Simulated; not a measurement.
Start of a relaxation of hexagonal WC (0 0 1) on cubic KTaO3 (1 1 1) (film strained to the substrate, started from cuts of the bulks and a machine-learned relaxation; slabs K6O18Ta5 and W16C12, which can lie off the formulas), prepared with a machine-learned potential:

```yaml
crystal:
  lattice:
    - [5.69164, 0.00000, 0.05024]
    - [-2.84582, 4.92910, -0.04207]
    - [2.59907, 0.73233, 25.28746]
  atoms:
    - { symbol: K, position: [0.57403, 0.12932, 0.05956] }
    - { symbol: O, position: [0.60161, 0.64082, 0.04000] }
    - { symbol: O, position: [0.08025, 0.11886, 0.04008] }
    - { symbol: O, position: [0.08048, 0.64126, 0.04028] }
    - { symbol: K, position: [0.19756, 0.45128, 0.13236] }
    - { symbol: Ta, position: [0.88897, 0.79117, 0.09102] }
    - { symbol: O, position: [0.19625, 0.95320, 0.13665] }
    - { symbol: O, position: [0.69803, 0.45597, 0.13606] }
    - { symbol: O, position: [0.69792, 0.95332, 0.13664] }
    - { symbol: K, position: [0.80670, 0.76943, 0.22946] }
    - { symbol: Ta, position: [0.49895, 0.10922, 0.18608] }
    - { symbol: O, position: [0.81291, 0.27919, 0.22828] }
    - { symbol: O, position: [0.31219, 0.77843, 0.22886] }
    - { symbol: O, position: [0.31220, 0.27844, 0.22836] }
    - { symbol: K, position: [0.41737, 0.08676, 0.32460] }
    - { symbol: Ta, position: [0.11075, 0.42569, 0.27736] }
    - { symbol: O, position: [0.42208, 0.59523, 0.32169] }
    - { symbol: O, position: [0.92361, 0.09556, 0.31920] }
    - { symbol: O, position: [0.92449, 0.59583, 0.32161] }
    - { symbol: K, position: [0.02225, 0.38782, 0.41493] }
    - { symbol: Ta, position: [0.72164, 0.73977, 0.36976] }
    - { symbol: O, position: [0.03919, 0.93593, 0.41313] }
    - { symbol: O, position: [0.54309, 0.42663, 0.41514] }
    - { symbol: O, position: [0.55133, 0.93145, 0.41341] }
    - { symbol: K, position: [0.64475, 0.71538, 0.49912] }
    - { symbol: Ta, position: [0.31675, 0.02532, 0.46436] }
    - { symbol: O, position: [0.58171, 0.17509, 0.52161] }
    - { symbol: O, position: [0.12566, 0.68744, 0.49247] }
    - { symbol: O, position: [0.16600, 0.19384, 0.52233] }
    - { symbol: W, position: [0.34870, 0.18742, 0.59204] }
    - { symbol: W, position: [0.33988, 0.69177, 0.61625] }
    - { symbol: W, position: [0.84004, 0.18721, 0.61192] }
    - { symbol: W, position: [0.83884, 0.69061, 0.61531] }
    - { symbol: W, position: [0.27963, 0.17950, 0.72278] }
    - { symbol: W, position: [0.27939, 0.67940, 0.72500] }
    - { symbol: W, position: [0.77775, 0.17646, 0.72335] }
    - { symbol: W, position: [0.77702, 0.67948, 0.72482] }
    - { symbol: C, position: [0.99819, 0.03238, 0.66309] }
    - { symbol: C, position: [0.97337, 0.51409, 0.66867] }
    - { symbol: C, position: [0.47528, 0.03410, 0.66328] }
    - { symbol: C, position: [0.47037, 0.50144, 0.66451] }
    - { symbol: W, position: [0.21232, 0.16517, 0.84030] }
    - { symbol: W, position: [0.21189, 0.66426, 0.84110] }
    - { symbol: W, position: [0.71365, 0.16477, 0.83746] }
    - { symbol: W, position: [0.71102, 0.66429, 0.84094] }
    - { symbol: C, position: [0.91381, 0.00579, 0.78122] }
    - { symbol: C, position: [0.91301, 0.50701, 0.78249] }
    - { symbol: C, position: [0.41253, 0.00556, 0.78126] }
    - { symbol: C, position: [0.41242, 0.50585, 0.78286] }
    - { symbol: W, position: [0.14206, 0.14911, 0.96002] }
    - { symbol: W, position: [0.14185, 0.64736, 0.96014] }
    - { symbol: W, position: [0.65136, 0.14988, 0.94336] }
    - { symbol: W, position: [0.64051, 0.64729, 0.95981] }
    - { symbol: C, position: [0.85211, 0.98335, 0.89771] }
    - { symbol: C, position: [0.85167, 0.50401, 0.89805] }
    - { symbol: C, position: [0.33016, 0.98306, 0.89791] }
    - { symbol: C, position: [0.34251, 0.48929, 0.90081] }
```

Method: PBE (plane waves to 420 eV, PAW). Scalar-relativistic, without spin–orbit coupling; the runs are not spin-polarised. Its k-point mesh 5×5×1, Fermi–Dirac width 0.05 eV.

Held fixed: cell quantities a, b, gamma; free forces relaxed under 0.04 eV/Å.

Problem. What does it relax into, and how much energy is released?

Solution. The energy falls by 4.493 eV, and the end has space group P1.

```yaml
crystal:
  lattice:
    - [5.68803, -0.00106, 0.20883]
    - [-2.84629, 4.92896, -0.02153]
    - [3.30375, 1.24245, 25.07714]
  atoms:
    - { symbol: K, position: [0.56485, 0.12020, 0.05205] }
    - { symbol: O, position: [0.59557, 0.63393, 0.03713] }
    - { symbol: O, position: [0.07039, 0.10857, 0.03720] }
    - { symbol: O, position: [0.07056, 0.63408, 0.03718] }
    - { symbol: K, position: [0.16730, 0.42986, 0.12243] }
    - { symbol: Ta, position: [0.87215, 0.77703, 0.08060] }
    - { symbol: O, position: [0.15666, 0.92646, 0.13734] }
    - { symbol: O, position: [0.65172, 0.42128, 0.13707] }
    - { symbol: O, position: [0.65169, 0.92660, 0.13735] }
    - { symbol: K, position: [0.74054, 0.72962, 0.22466] }
    - { symbol: Ta, position: [0.44987, 0.07765, 0.17769] }
    - { symbol: O, position: [0.73453, 0.23020, 0.23253] }
    - { symbol: O, position: [0.23293, 0.72805, 0.23337] }
    - { symbol: O, position: [0.23442, 0.23025, 0.23249] }
    - { symbol: K, position: [0.31989, 0.03242, 0.32058] }
    - { symbol: Ta, position: [0.03025, 0.37864, 0.27119] }
    - { symbol: O, position: [0.31110, 0.52827, 0.32852] }
    - { symbol: O, position: [0.81303, 0.02779, 0.32604] }
    - { symbol: O, position: [0.81203, 0.52869, 0.32850] }
    - { symbol: K, position: [0.90262, 0.34512, 0.41852] }
    - { symbol: Ta, position: [0.61099, 0.68209, 0.36559] }
    - { symbol: O, position: [0.90641, 0.86127, 0.42060] }
    - { symbol: O, position: [0.40215, 0.35574, 0.42648] }
    - { symbol: O, position: [0.41093, 0.86077, 0.42066] }
    - { symbol: K, position: [0.49689, 0.65638, 0.50080] }
    - { symbol: Ta, position: [0.18908, 0.98080, 0.46030] }
    - { symbol: O, position: [0.68141, 0.11525, 0.55639] }
    - { symbol: O, position: [0.00900, 0.70589, 0.51621] }
    - { symbol: O, position: [0.21208, 0.16462, 0.54878] }
    - { symbol: W, position: [0.47198, 0.27332, 0.60716] }
    - { symbol: W, position: [0.46839, 0.76943, 0.61061] }
    - { symbol: W, position: [0.97400, 0.27340, 0.60713] }
    - { symbol: W, position: [0.97164, 0.76354, 0.60241] }
    - { symbol: W, position: [0.36810, 0.23350, 0.72156] }
    - { symbol: W, position: [0.36691, 0.73141, 0.72173] }
    - { symbol: W, position: [0.86794, 0.23335, 0.72140] }
    - { symbol: W, position: [0.86795, 0.73276, 0.72097] }
    - { symbol: C, position: [0.08568, 0.07974, 0.66158] }
    - { symbol: C, position: [0.08339, 0.58599, 0.66254] }
    - { symbol: C, position: [0.58788, 0.08817, 0.66411] }
    - { symbol: C, position: [0.59266, 0.58589, 0.66262] }
    - { symbol: W, position: [0.26215, 0.19356, 0.83706] }
    - { symbol: W, position: [0.26209, 0.69336, 0.83714] }
    - { symbol: W, position: [0.76294, 0.19372, 0.83624] }
    - { symbol: W, position: [0.76229, 0.69370, 0.83695] }
    - { symbol: C, position: [0.98222, 0.04610, 0.77845] }
    - { symbol: C, position: [0.98205, 0.54726, 0.77870] }
    - { symbol: C, position: [0.48200, 0.04672, 0.77867] }
    - { symbol: C, position: [0.48250, 0.54689, 0.77886] }
    - { symbol: W, position: [0.15700, 0.15715, 0.95409] }
    - { symbol: W, position: [0.15706, 0.65239, 0.95407] }
    - { symbol: W, position: [0.66329, 0.15692, 0.94557] }
    - { symbol: W, position: [0.65209, 0.65225, 0.95402] }
    - { symbol: C, position: [0.87971, 0.00417, 0.89453] }
    - { symbol: C, position: [0.87954, 0.51411, 0.89452] }
    - { symbol: C, position: [0.36977, 0.00410, 0.89457] }
    - { symbol: C, position: [0.37582, 0.50713, 0.89535] }
```
